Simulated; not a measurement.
Faces of fcc Rh, relaxed in 1x1 cells (a = 3.830 Å):

These are PBE (plane waves to 420 eV, PAW) values and carry that method's errors.

| face | γ (J/m²) |
|---|---|
| (100) | 2.39 |
| (110) | 2.42 |
| (111) | 2.06 |
| (210) | 2.55 |
| (211) | 2.38 |
| (221) | 2.29 |
| (310) | 2.56 |
| (311) | 2.45 |
| (320) | 2.51 |
| (331) | 2.32 |
| (332) | 2.22 |

**Question.** In the Wulff construction from these faces alone, which appear on the equilibrium crystal, and with what shares of the area?

**Answer.** (111) 54 %, (331) 19 %, (100) 15 %, (311) 9 %, (211) 2 %. The group (210), (310) and (320) adds only slivers, at the corners where (311) and (331) would meet; which of the three show there hangs on very small differences in γ. Cut off by their neighbours: (110), (221), (332). (332) misses by under 0.01 J/m². The area-weighted mean is 2.20 J/m².
